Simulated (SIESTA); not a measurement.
Input and output of a self-consistent single point for Cs₂SnI₆ (Fm-3m, 9 atoms in the cell) (SIESTA).

Method: GGA PBEsol, numerical atomic orbitals TZP, PseudoDojo PBEsol standard norm-conserving potentials (rewritten from UPF to PSML) (SIESTA).

```yaml
crystal:
  lattice:
    - [0.00000, 5.81436, 5.81436]
    - [5.81436, 0.00000, 5.81436]
    - [5.81436, 5.81436, 0.00000]
  atoms:
    - { symbol: Cs, position: [0.25000, 0.25000, 0.25000] }
    - { symbol: Cs, position: [0.75000, 0.75000, 0.75000] }
    - { symbol: Sn, position: [0.00000, 0.00000, 0.00000] }
    - { symbol: I, position: [0.24495, 0.75505, 0.75505] }
    - { symbol: I, position: [0.75505, 0.24495, 0.24495] }
    - { symbol: I, position: [0.75505, 0.24495, 0.75505] }
    - { symbol: I, position: [0.24495, 0.75505, 0.24495] }
    - { symbol: I, position: [0.75505, 0.75505, 0.24495] }
    - { symbol: I, position: [0.24495, 0.24495, 0.75505] }
```

Reference input (self-consistent single point, DFT, GGA PBEsol, numerical atomic orbitals TZP, PseudoDojo PBEsol standard norm-conserving potentials (rewritten from UPF to PSML)): XC.functional = GGA; XC.authors = PBEsol; potentials = PseudoDojo PBEsol standard; PAO.BasisSize = TZP; PAO.EnergyShift = 0.005 Ry; MeshCutoff = 300 Ry; kgrid.MonkhorstPack = 3 3 3; OccupationFunction = FD; ElectronicTemperature = 10 meV; MaxSCFIterations = 150; SCF.Mixer.Method = Broyden; SCF.Mixer.Weight = 0.1. This run's input differs from it in these lines:

```diff
@@ -36,5 +36,5 @@
 %block kgrid.MonkhorstPack
-    3   0   0  0.0
-    0   3   0  0.0
-    0   0   3  0.0
+    4   0   0  0.0
+    0   4   0  0.0
+    0   0   4  0.0
 %endblock kgrid.MonkhorstPack
```

Output, abridged:

```
        iscf     Eharris(eV)        E_KS(eV)     FreeEng(eV)     dDmax    Ef(eV) dHmax(eV)
   scf:    1    -5527.765653    -5530.743136    -5530.743136  1.692120 -5.352263  7.029194
   scf:    2    -5531.804415    -5531.310853    -5531.310853  0.034356 -5.453900  5.188569
   scf:    3    -5532.052831    -5531.848627    -5531.848627  0.079049 -5.550253  1.023949
   scf:    4    -5531.992530    -5531.934550    -5531.934956  0.039739 -5.593354  0.319975
   scf:    5    -5531.935247    -5531.936929    -5531.938027  0.018868 -5.599116  0.223496
   [... 11 lines left out ...]
   scf:   17    -5531.941273    -5531.941273    -5531.942370  0.000016 -5.605180  0.000386
   scf:   18    -5531.941273    -5531.941273    -5531.942370  0.000012 -5.605181  0.000340
   scf:   19    -5531.941273    -5531.941273    -5531.942370  0.000011 -5.605182  0.000301
   scf:   20    -5531.941273    -5531.941273    -5531.942370  0.000009 -5.605182  0.000267
SCF Convergence by DM+H criterion
max |DM_out - DM_in|         :     0.0000089125
max |H_out - H_in|      (eV) :     0.0002670415
SCF cycle converged after 20 iterations

Using DM_out to compute the final energy and forces

siesta: E_KS(eV) =            -5531.9413

siesta: E_KS - E_eggbox =     -5531.9413

siesta: Atomic forces (eV/Ang):
     1   -0.000002   -0.000002   -0.000002
     2    0.000002    0.000002    0.000002
     3    0.000000   -0.000000    0.000000
     4   -0.371669   -0.000008   -0.000008
     5    0.371669    0.000008    0.000008
     6   -0.000008   -0.371669   -0.000008
     7    0.000008    0.371669    0.000008
     8   -0.000008   -0.000008   -0.371669
     9    0.000008    0.000008    0.371669
   Tot    0.000000   -0.000000    0.000000
   Max    0.371669
   Res    0.175207    sqrt( Sum f_i^2 / 3N )
   [... lines left out ...]
siesta: FreeEng =     -5531.942370
siesta: Cell volume =        393.129807 Ang**3
siesta:           3.84390578         12.82886746  kBar
   [... lines left out ...]

mulliken: Qtot =       74.000

Mulliken Atomic Populations:
Atom #   charge [q] valence [e]  Species
     1    -0.052744    9.052744  Cs
     2    -0.052744    9.052744  Cs
     3    -0.585566   14.585566  Sn
     4     0.115176    6.884824  I
     5     0.115176    6.884824  I
     6     0.115176    6.884824  I
     7     0.115176    6.884824  I
     8     0.115176    6.884824  I
     9     0.115176    6.884824  I
 Total    -0.000000
```

The run converged in 20 iterations. Against the reference run the free energy drops by 1.7 meV/atom, the pressure hardly changes (0.41 to 0.38 GPa) and the largest force goes from 0.389 to 0.372 eV/Å.

The starting cell comes from a database of computed structures (which also holds hypothetical and non-ambient phases and stackings), without a prior relaxation at this level. Its lattice was rescaled by a random factor within 2.5 % of one. Values carry the incompleteness of an atom-centred basis. The Mulliken charges (Cs and Sn negative, I positive) have the wrong signs for an iodide: they depend on how the overlap of diffuse orbitals is shared out and don't show the real charge transfer. The run gives no clean gap (levels at the Fermi energy touch, overlap or are partly filled at this smearing), which alone does not show that the compound is a metal.

Cost on one core of a shared machine: roughly 60 s.
